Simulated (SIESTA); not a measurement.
# A self-consistent single point of TiSe₂ (P-3m1, 3 atoms in the cell) with SIESTA

Level of theory: GGA PBE, numerical atomic orbitals TZP, PseudoDojo PBE standard norm-conserving potentials (rewritten from UPF to PSML) (SIESTA).

The input file:

```
# files in the folder: Ti.psml Se.psml (PseudoDojo PBE standard)
SystemName  TiSe2
SystemLabel TiSe2

NumberOfAtoms                3
NumberOfSpecies              2
%block ChemicalSpeciesLabel
  1 22 Ti
  2 34 Se
%endblock ChemicalSpeciesLabel
LatticeConstant              1.0 Bohr
%block LatticeVectors
     6.565689014    0.000000000    0.000000000
    -3.282845452    5.686053628    0.000000000
     0.000000000    0.000000000   11.718191699
%endblock LatticeVectors
AtomicCoordinatesFormat      Ang
%block AtomicCoordinatesAndAtomicSpecies
     0.000000000    0.000000000    0.000000000  1
    -0.000002071    2.005954336    1.487805930  2
     1.737208071    1.002975664    4.713194070  2
%endblock AtomicCoordinatesAndAtomicSpecies

XC.functional                GGA
XC.authors                   PBE
PAO.BasisSize                TZP
PAO.EnergyShift              0.01 Ry
MeshCutoff                   300 Ry
%block kgrid.MonkhorstPack
    9   0   0  0.0
    0   9   0  0.0
    0   0   5  0.0
%endblock kgrid.MonkhorstPack
OccupationFunction           FD
ElectronicTemperature        1160.45 K

MaxSCFIterations             150
SCF.Mixer.Method             Pulay
SCF.Mixer.Weight             0.2
SCF.Mixer.History            8
SCF.DM.Tolerance             1.0E-05
Diag.ParallelOverK           true
WriteForces                  true
```

The program printed (abridged):

```
reinit: Reading from file input.fdf

reinit: System Name: TiSe2
reinit: System Label: TiSe2

coor:   Atomic-coordinates input format  =     Cartesian coordinates
coor:                                          (in Angstroms)

siesta: Atomic coordinates (Bohr) and species
siesta:      0.00000   0.00000   0.00000  1        1
siesta:     -0.00000   3.79070   2.81155  2        2
siesta:      3.28285   1.89535   8.90665  2        3

siesta: System type = bulk

initatomlists: Number of atoms, orbitals, and projectors:      3    69    54

siesta: ******************** Simulation parameters ****************************
redata: Spin configuration                          = none
redata: Time-Reversal Symmetry                      = T
redata: Number of Atomic Species                    =        2
redata: Mesh Cutoff                                 =   300.0000 Ry
redata: Net charge of the system                    =     0.0000 |e|
redata: Min. number of SCF Iter                     =        0
redata: Max. number of SCF Iter                     =      150
redata: SCF convergence failure will abort job
redata: SCF mix quantity                            = Hamiltonian
redata: Mix DM or H after convergence               =   F
redata: Recompute H after scf cycle                 =   F
redata: Mix DM in first SCF step                    =   T
redata: No kicks to SCF
redata: DM Mixing Weight for Kicks                  =     0.5000
redata: Require Harris convergence for SCF          =   F
redata: Harris energy tolerance for SCF             =     0.000100 eV
redata: Require DM convergence for SCF              =   T
redata: DM tolerance for SCF                        =     0.000010
redata: Require EDM convergence for SCF             =   F
redata: EDM tolerance for SCF                       =     0.001000 eV
redata: Require H convergence for SCF               =   T
redata: Hamiltonian tolerance for SCF               =     0.001000 eV
redata: Require (free) Energy convergence for SCF   =   F
redata: (free) Energy tolerance for SCF             =     0.000100 eV
redata: Using DFT-D3 dispersion                     =   F
redata: Using Saved Data (generic)                  =   F
redata: Method of Calculation                       = Diagonalization
redata: Electronic Temperature                      =  1160.4500 K
redata: Number of TDED substeps                     =        3
redata: Dynamics option                             = Single-point calculation
redata: Save all siesta data in one NC              =   F
redata: ***********************************************************************

%block SCF.Mixers
  Pulay
%endblock SCF.Mixers

%block SCF.Mixer.Pulay
  # Mixing method
  method pulay
  variant stable

  # Mixing options
  weight 0.2000
  weight.linear 0.2000
  history 8
%endblock SCF.Mixer.Pulay

DM_history_depth set to one: no extrapolation allowed by default for geometry relaxation
Size of DM history Fstack: 1
Total number of electrons:    44.000000
Total ionic charge:    44.000000

* ProcessorY, Blocksize:    1  64

* Orbital distribution balance (max,min):    69    69

 Kpoints in:          225 . Kpoints trimmed:          203

siesta: k-grid: Number of k-points = 203
siesta: k-points from Monkhorst-Pack grid
siesta: k-cutoff (effective) =    15.503 Ang
siesta: k-point supercell and displacements
siesta: k-grid:     9     0     0      0.000
siesta: k-grid:     0     9     0      0.000
siesta: k-grid:     0     0     5      0.000

diag: Algorithm                                     = D&C
diag: Parallel over k                               =   F
diag: Use parallel 2D distribution                  =   F
diag: Parallel block-size                           = 64
diag: Parallel distribution                         =     1 x     1
diag: Used triangular part                          = Lower
diag: Absolute tolerance                            =  0.100E-15
diag: Orthogonalization factor                      =  0.100E-05
diag: Memory factor                                 =  1.0000

superc: Internal auxiliary supercell:     7 x     7 x     3  =     147
superc: Number of atoms, orbitals, and projectors:    441  10143   7938

                        Single-point calculation

superc: Internal auxiliary supercell:     7 x     7 x     3  =     147
superc: Number of atoms, orbitals, and projectors:    441  10143   7938

outcell: Unit cell vectors (Ang):
        3.474413    0.000000    0.000000
       -1.737207    3.008930    0.000000
        0.000000    0.000000    6.201000

outcell: Cell vector modules (Ang)   :    3.474413    3.474413    6.201000
outcell: Cell angles (23,13,12) (deg):     90.0000     90.0000    120.0000
outcell: Cell volume (Ang**3)        :     64.8269
new_DM -- step:     1
Initializing Density Matrix...

Attempting to read DM from file... Failed...
DM filled with atomic data:

InitMesh: MESH = 32 x 32 x 72 = 73728
InitMesh: Mesh cutoff (required, used) =   300.000   312.592 Ry

stepf: Fermi-Dirac step function

        iscf     Eharris(eV)        E_KS(eV)     FreeEng(eV)     dDmax    Ef(eV) dHmax(eV)
   scf:    1    -8195.535280    -8208.007265    -8208.010974  1.699760 -3.719789 14.130288
   scf:    2    -8208.595736    -8212.199843    -8212.232301  0.251577 -4.615097  3.347879
   scf:    3    -8212.603824    -8212.872339    -8212.893790  0.101868 -4.414700  2.127868
   scf:    4    -8211.758389    -8212.632246    -8212.665026  0.059693 -4.792378  3.335339
   scf:    5    -8198.520084    -8207.080462    -8207.135863  0.119195 -5.248994 13.731981
   scf:    6    -8214.421874    -8212.945981    -8212.973960  0.147736 -4.713509  1.230004
   [... 2 lines left out ...]
   scf:    9    -8212.992338    -8212.991746    -8213.017163  0.000815 -4.645010  0.112637
   scf:   10    -8212.992676    -8212.992305    -8213.017515  0.001018 -4.640967  0.028167
   scf:   11    -8212.992444    -8212.992381    -8213.017537  0.000257 -4.639529  0.004682
   scf:   12    -8212.992408    -8212.992395    -8213.017538  0.000063 -4.639242  0.000756
   scf:   13    -8212.992393    -8212.992394    -8213.017538  0.000005 -4.639258  0.000370

SCF Convergence by DM+H criterion
max |DM_out - DM_in|         :     0.0000050576
max |H_out - H_in|      (eV) :     0.0003704657
SCF cycle converged after 13 iterations

Using DM_out to compute the final energy and forces

siesta: E_KS(eV) =            -8212.9924

siesta: E_KS - E_eggbox =     -8212.9924

siesta: Atomic forces (eV/Ang):
     1    0.000000    0.000000   -0.000000
     2   -0.000292    0.000168    1.206645
     3    0.000292   -0.000168   -1.206645
   Tot    0.000000    0.000000    0.000000
   Max    1.206645
   Res    0.568818    sqrt( Sum f_i^2 / 3N )
   Max    1.206645    constrained

Stress tensor Voigt[x,y,z,yz,xz,xy] (kbar):      -68.18      -66.98      -76.84       -0.02        0.03        1.04
(Free)E + p*V (eV/cell)    -8210.1581
Target enthalpy (eV/cell)    -8213.0175

siesta: Program's energy decomposition (eV):
siesta: Ebs     =     -1549.437020
siesta: Eions   =      9347.958013
siesta: Ena     =       620.861649
siesta: Ekin    =      4917.726808
siesta: Enl     =     -2876.741724
siesta: Eso     =         0.000000
siesta: Edftu   =         0.000000
siesta: DEna    =        30.530024
siesta: DUscf   =         0.637566
siesta: DUext   =         0.000000
siesta: Ex      =     -1473.331814
siesta: Ec      =       -84.716889
siesta: Exc     =     -1558.048703
siesta: Eharris =     -8212.992393
siesta: Etot    =     -8212.992394
siesta: FreeEng =     -8213.017538

siesta: Atomic forces (eV/Ang):
siesta:      1    0.000000    0.000000   -0.000000
siesta:      2   -0.000292    0.000168    1.206645
siesta:      3    0.000292   -0.000168   -1.206645
siesta: ----------------------------------------
siesta:    Tot    0.000000    0.000000    0.000000

siesta: Stress tensor (static) (eV/Ang**3):
siesta:    -0.042557    0.000648    0.000017
siesta:     0.000648   -0.041809   -0.000010
siesta:     0.000017   -0.000010   -0.047962

siesta: Cell volume =         64.826900 Ang**3

siesta: Pressure (static):
siesta:                Solid            Molecule  Units
siesta:           0.00048041          0.00069833  Ry/Bohr**3
siesta:           0.04410903          0.06411730  eV/Ang**3
siesta:          70.67045298        102.72723924  kBar
```

The run converged in 13 iterations.

The starting cell comes from a database of computed structures (which also holds hypothetical and non-ambient phases and stackings), without a prior relaxation at this level. Its lattice was rescaled by a random factor within 2.5 % of one. Spin polarisation is off, so a magnetic state, if there is one, cannot be reached. Values carry the incompleteness of an atom-centred basis. With a pressure of about 7 GPa the cell is away from its equilibrium volume at this level. Forces in this geometry exceed 1 eV/Å.
